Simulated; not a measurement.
**Worked sum: energy of the reaction between neutral defects in Si (diamond, Fd-3m)**

Consider the energy of the reaction between neutral defects in Si (diamond, Fd-3m). Reaction: 2 cell B → cell A + 216 Si (diamond). Negative: the products are lower in energy.

A: a supercell of 216 sites of Si (diamond, Fd-3m) with two times N off the lattice sites (3 Si at 1.74–1.78 Å); the closest two of these centres are 2.5 Å apart; spin state with PBE: run without spin.

B: a supercell of 216 sites of Si (diamond, Fd-3m) with N off the lattice sites (3 Si at 1.73–1.79 Å); an odd number of electrons; spin state with PBE: net moment 1.0 μB a cell.

The program with PAW potentials; structures come from PBE relaxations, nuclei static, no net charge. The program runs with its default PAW set. Other levels take these structures. The lattices are those relaxed with PBE, so at other levels the solids can be strained, which adds to the spread. Larger cells are relaxed from a start prepared with the learned potential CHGNet till forces fall under 0.03 eV/Å, which some starts already meet. A dispersion term (D3(BJ), or D4 for r2SCAN) was computed beside these levels and is taken off wherever the name lacks it. The PAW files were made for PBE and serve at the other functionals too. Space groups of crystals are read within 0.01 Å. No search over spin orders was made beyond those shown. Cell A has symmetry C2/m within 0.02 Å and got no random move, so less symmetric positions, which may lie lower, weren't tried. Cell B has symmetry Cmm2 within 0.02 Å and got no random move, so less symmetric positions, which may lie lower, weren't tried.

Total energies of the cells in eV, at zero smearing width. They compare only within one column; the weights balance every element.

```tsv
cell	atoms	weight	r2SCAN	PBE+D3(BJ)
A: Si:2 N_i	218	+1	-138806.59485	-138168.00472
B: Si:N_i	217	−2	-138419.00429	-137781.41841
Si (diamond)	216	+1	-138035.24749	-137398.30107
```

r2SCAN: (-138806.59485) − 2 × (-138419.00429) + (-138035.24749) = -3.834 eV.

PBE+D3(BJ): (-138168.00472) − 2 × (-137781.41841) + (-137398.30107) = -3.469 eV.

What follows from the r2SCAN value: Per mole of the reaction as written, -3.834 eV × 96.485 = -369.9 kJ.
